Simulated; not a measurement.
Consider this model of amorphous Si60O30.

```xyz
90
Lattice="11.7752 0.0000 0.0000 0.0000 11.7752 0.0000 0.0000 0.0000 11.7752" Properties=species:S:1:pos:R:3 pbc="T T T"
Si     3.3876     3.7453     2.1522
Si     9.9044     3.2075     4.9372
Si     6.3258     9.7696     1.2453
Si     7.5140     2.1815     9.6135
Si     7.7146     2.4408     7.2669
Si     0.1294    10.1306     2.2905
Si     2.6198    11.7018     3.2664
Si    10.0293     6.9904     6.7572
Si     2.7907     4.0500     4.4033
Si     4.8338     3.0286    11.2379
Si     7.9424     3.7938     3.7874
Si     5.5371     7.5801    11.1884
Si     2.1815     7.0938     0.7461
Si     0.3333     8.0643     7.1624
Si     0.1016     0.1638     9.1866
Si     2.3964     4.0795    10.4373
Si     4.0376     5.8962     1.3414
Si     9.5087     3.8391    11.4823
Si     7.0850     1.8059     2.8129
Si    11.1813     4.8330     6.1579
Si     1.4571     3.8281     0.8321
Si     0.7568     5.7936     2.0706
Si     9.7833     1.4317     6.5231
Si    10.3006    11.7076     3.0607
Si     5.6344     9.4449     8.7054
Si     9.2442    11.3008     5.1273
Si     9.2701     9.5333     8.4242
Si     5.5474     6.6852     5.5735
Si     6.3886     5.2173     7.3245
Si     1.0217     5.6090     4.4485
Si     5.9384     5.6031     3.3883
Si     9.2559     7.2056     8.9710
Si     2.2270     7.6634     8.5068
Si     3.4963     4.4138     6.6483
Si     1.8401     1.9186     4.4331
Si    11.7079     2.1598     1.2171
Si     3.4135     8.9088     0.1357
Si     5.6287     3.4463     1.7798
Si     3.3696     6.7623     6.6203
Si    10.9425     6.3065    10.4234
Si    11.3559     1.9794     3.5182
Si     0.3133     1.2282     5.9928
Si     1.4959     9.8232     4.1755
Si     1.6181     6.3304    10.3668
Si     1.3145     0.1145     1.1565
Si    11.6832    10.8296     5.5026
Si    11.3787    10.2355     7.6991
Si     6.3255     9.6598     5.8548
Si     8.4202     0.1468     1.6645
Si     7.0365     0.5694     4.8696
Si     1.2473     3.2350     8.4625
Si    10.7984     7.2035     1.5551
Si     8.6260     9.2477     6.1792
Si     8.4645     5.4665     2.2404
Si     3.4850     0.1735     0.0388
Si     6.8516     6.7785     9.1738
Si     2.4807    10.1891    10.1592
Si     8.8493     0.2751    10.2004
Si     4.2182    10.4823     1.7089
Si     1.6794     7.7085     5.2588
O      6.0582    10.9901     4.8812
O      7.6021     4.0981     7.0679
O      1.0228    11.0107    10.2245
O      8.6968     4.8320     0.7217
O      3.5564    11.4484    10.2120
O     11.0431     8.7995     1.8335
O      4.0785     1.6636    11.7515
O     10.4346     7.1778    11.7323
O      6.6770     8.4698     0.3367
O     10.2506     2.5749     0.4569
O      6.7532     1.5547     6.2199
O      8.4570     3.3303    10.3481
O     10.4787     0.5598     9.9810
O      7.1152     6.3871     2.4866
O      4.6024     6.4712     2.7955
O      8.4576    10.6502     9.3968
O      5.0295     4.2321     7.2625
O      6.4020     8.0599     8.1556
O      5.9652     2.4734    10.1397
O      2.6673     9.2825     8.7958
O      9.5758     6.6574     2.4880
O     10.6597     4.6923    10.6970
O      0.0880     4.1188     7.5836
O      0.8034     1.6144     8.6764
O      5.7137     8.3043     5.1588
O      7.6270    10.4374     1.9212
O      5.4971    10.1606     7.2216
O      5.2256     6.1288     0.1712
O      8.5702     0.0920     0.0263
O      2.5804     3.3186     7.4785
```

The numbers are results of PBE, scalar-relativistic without spin-orbit coupling (plane waves to 420 eV, PAW), not measurements. The usual formal charges leave 180 electrons over, so the level spacing at the Fermi energy parts defect or band states and needn't be the band gap.

It comes from a melt-quench run on a machine-learned potential (CHGNet), relaxed afterwards by DFT. O atoms were pushed apart under 1.9 Å during the dynamics, to hinder bonds among them. The hot cell started wider than the set density and was brought back towards it in steps. It is the lowest in DFT energy of 2 quenches. It is a model cell: composition and starting density were chosen by hand, and all elements were melted together. No dispersion term was used. Its density started from a set value of 2.20 and ended at 2.20 g/cm³. The simulated quench (nominally 590 K/ps over its main leg) is rapid and tends to freeze in more defects than a deposited or slowly cooled glass has. A cell of this size samples the disorder only roughly. The volume was held where the preparation left it, at a PBE pressure of 0.3 GPa. Stress components on the final sampling reach 2.3 GPa. On a 2×2×2 Γ-centred mesh force components of up to 0.25 eV/Å stay, since the relaxation ran on the zone centre alone.

Cut-offs for bonds: Si-Si 2.60 Å, Si-O 1.92 Å, O-O 1.58 Å. Two cations that share two anions don't count as bonded, nor two that share one unless they lie closer than Si-Si 2.38 Å.

Q: Give the coordination numbers, mean bond lengths and angles.

A: 
- Mean coordination of Si by anions = 1.00 (31 with 0, 7 with 1, 14 with 2, 7 with 3, 1 with 4); 168 close contacts or bonds to cations besides
- Mean coordination of O = 2.00 (30 with 2)
- Mean Si-Si bond = 2.383 Å (spread 0.060 Å, 84 counted)
- Mean Si-O bond = 1.665 Å (spread 0.025 Å, 60 counted)
- Bond angle at Si = mean 108.3°, spread 14.6°
- Bond angle at O = mean 137.4°, spread 15.7°

Q: Which atoms depart from the most common coordination of their element?

A: Si3 has 3 (O86 1.61 Å, O69 1.62 Å, Si59 2.27 Å); Si8 has 3 (Si32 2.35 Å, Si14 2.38 Å, Si20 2.52 Å); Si10 has 3 (O67 1.64 Å, O79 1.67 Å, Si38 2.49 Å); Si11 has 3 (Si54 2.34 Å, Si2 2.35 Å, Si19 2.37 Å); Si12 has 3 (O88 1.67 Å, O69 1.72 Å, Si56 2.54 Å; Si37 at 2.61 Å just beyond); Si16 has 3 (Si21 2.38 Å, Si44 2.38 Å, Si51 2.44 Å); Si25 has 2 (O87 1.65 Å, O78 1.68 Å); Si26 has 5 (Si24 2.36 Å, Si53 2.39 Å, Si23 2.42 Å, Si50 2.46 Å, Si46 2.51 Å); Si31 has 3 (O74 1.68 Å, O75 1.70 Å, Si28 2.47 Å; Si38 at 2.71 Å just beyond); Si37 has 3 (Si13 2.28 Å, Si57 2.36 Å, Si59 2.37 Å; Si12 at 2.61 Å just beyond); Si38 has 3 (Si1 2.29 Å, Si19 2.42 Å, Si10 2.49 Å; Si31 at 2.71 Å just beyond); Si42 has 3 (Si46 2.26 Å, Si35 2.29 Å, Si23 2.37 Å; Si41 at 2.69 Å just beyond); Si53 has 3 (Si27 2.35 Å, Si48 2.36 Å, Si26 2.39 Å).

Q: What Bader charges do the atoms carry, from a run on the zone centre alone?

A: Means (range): Si +0.82 e (-0.10 to +3.27), O -1.64 e (-1.67 to -1.62).
```json
[
 {"atom": "Si1", "charge (e)": "-0.05"},
 {"atom": "Si2", "charge (e)": "-0.03"},
 {"atom": "Si3", "charge (e)": "+1.67"},
 {"atom": "Si4", "charge (e)": "+1.76"},
 {"atom": "Si5", "charge (e)": "+1.72"},
 {"atom": "Si6", "charge (e)": "+0.92"},
 {"atom": "Si7", "charge (e)": "+0.07"},
 {"atom": "Si8", "charge (e)": "-0.01"},
 {"atom": "Si9", "charge (e)": "+0.01"},
 {"atom": "Si10", "charge (e)": "+1.68"},
 {"atom": "Si11", "charge (e)": "+0.05"},
 {"atom": "Si12", "charge (e)": "+1.58"},
 {"atom": "Si13", "charge (e)": "-0.02"},
 {"atom": "Si14", "charge (e)": "-0.04"},
 {"atom": "Si15", "charge (e)": "+2.34"},
 {"atom": "Si16", "charge (e)": "+0.07"},
 {"atom": "Si17", "charge (e)": "+1.42"},
 {"atom": "Si18", "charge (e)": "+3.27"},
 {"atom": "Si19", "charge (e)": "+0.00"},
 {"atom": "Si20", "charge (e)": "+0.85"},
 {"atom": "Si21", "charge (e)": "+0.05"},
 {"atom": "Si22", "charge (e)": "+0.03"},
 {"atom": "Si23", "charge (e)": "-0.10"},
 {"atom": "Si24", "charge (e)": "+0.01"},
 {"atom": "Si25", "charge (e)": "+1.71"},
 {"atom": "Si26", "charge (e)": "-0.04"},
 {"atom": "Si27", "charge (e)": "+0.78"},
 {"atom": "Si28", "charge (e)": "+0.88"},
 {"atom": "Si29", "charge (e)": "+1.62"},
 {"atom": "Si30", "charge (e)": "+0.03"},
 {"atom": "Si31", "charge (e)": "+1.63"},
 {"atom": "Si32", "charge (e)": "+0.02"},
 {"atom": "Si33", "charge (e)": "+0.77"},
 {"atom": "Si34", "charge (e)": "+1.67"},
 {"atom": "Si35", "charge (e)": "+0.00"},
 {"atom": "Si36", "charge (e)": "+0.86"},
 {"atom": "Si37", "charge (e)": "+0.04"},
 {"atom": "Si38", "charge (e)": "+0.12"},
 {"atom": "Si39", "charge (e)": "-0.02"},
 {"atom": "Si40", "charge (e)": "+1.68"},
 {"atom": "Si41", "charge (e)": "-0.08"},
 {"atom": "Si42", "charge (e)": "-0.06"},
 {"atom": "Si43", "charge (e)": "+0.09"},
 {"atom": "Si44", "charge (e)": "-0.03"},
 {"atom": "Si45", "charge (e)": "+0.01"},
 {"atom": "Si46", "charge (e)": "-0.03"},
 {"atom": "Si47", "charge (e)": "+0.09"},
 {"atom": "Si48", "charge (e)": "+2.41"},
 {"atom": "Si49", "charge (e)": "+1.54"},
 {"atom": "Si50", "charge (e)": "+1.59"},
 {"atom": "Si51", "charge (e)": "+2.36"},
 {"atom": "Si52", "charge (e)": "+2.44"},
 {"atom": "Si53", "charge (e)": "+0.06"},
 {"atom": "Si54", "charge (e)": "+2.33"},
 {"atom": "Si55", "charge (e)": "+1.68"},
 {"atom": "Si56", "charge (e)": "+0.82"},
 {"atom": "Si57", "charge (e)": "+2.36"},
 {"atom": "Si58", "charge (e)": "+2.40"},
 {"atom": "Si59", "charge (e)": "+0.26"},
 {"atom": "Si60", "charge (e)": "+0.01"},
 {"atom": "O61", "charge (e)": "-1.63"},
 {"atom": "O62", "charge (e)": "-1.65"},
 {"atom": "O63", "charge (e)": "-1.65"},
 {"atom": "O64", "charge (e)": "-1.66"},
 {"atom": "O65", "charge (e)": "-1.64"},
 {"atom": "O66", "charge (e)": "-1.65"},
 {"atom": "O67", "charge (e)": "-1.67"},
 {"atom": "O68", "charge (e)": "-1.65"},
 {"atom": "O69", "charge (e)": "-1.62"},
 {"atom": "O70", "charge (e)": "-1.65"},
 {"atom": "O71", "charge (e)": "-1.62"},
 {"atom": "O72", "charge (e)": "-1.65"},
 {"atom": "O73", "charge (e)": "-1.64"},
 {"atom": "O74", "charge (e)": "-1.62"},
 {"atom": "O75", "charge (e)": "-1.63"},
 {"atom": "O76", "charge (e)": "-1.65"},
 {"atom": "O77", "charge (e)": "-1.62"},
 {"atom": "O78", "charge (e)": "-1.65"},
 {"atom": "O79", "charge (e)": "-1.64"},
 {"atom": "O80", "charge (e)": "-1.65"},
 {"atom": "O81", "charge (e)": "-1.65"},
 {"atom": "O82", "charge (e)": "-1.66"},
 {"atom": "O83", "charge (e)": "-1.63"},
 {"atom": "O84", "charge (e)": "-1.64"},
 {"atom": "O85", "charge (e)": "-1.64"},
 {"atom": "O86", "charge (e)": "-1.63"},
 {"atom": "O87", "charge (e)": "-1.62"},
 {"atom": "O88", "charge (e)": "-1.64"},
 {"atom": "O89", "charge (e)": "-1.66"},
 {"atom": "O90", "charge (e)": "-1.63"}
]
```
